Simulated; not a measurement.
A calculation on RuSi (Pm-3m, No. 221, 2 atoms in the cell; start mp-381; a measured phase of this formula has another space group) returned lattice constant a 2.915 Å, cohesive energy 6.13 eV/atom.

Q: Which level of theory produced these numbers?
A. r²SCAN
B. PBEsol
C. PBE
D. LDA

A: A, r²SCAN

The others give: LDA 2.894 Å, 7.75 eV/atom; PBE 2.936 Å, 6.29 eV/atom; PBEsol 2.910 Å, 7.07 eV/atom.

Unless a cell is named, each level is at its own relaxed cell (LDA 12.12, PBE 12.66, PBEsol 12.33, r²SCAN 12.38 Å³/atom).

Caveats: the relaxation could not lower the start's symmetry, so the cell can be a saddle point above a distorted one (LDA, PBE, PBEsol, r²SCAN). The program's density-functional and Hartree–Fock values are scalar-relativistic unless marked +SOC, with PAW data made under PBE.

A start named mp-… is a Materials Project structure, which need not be a measured phase.
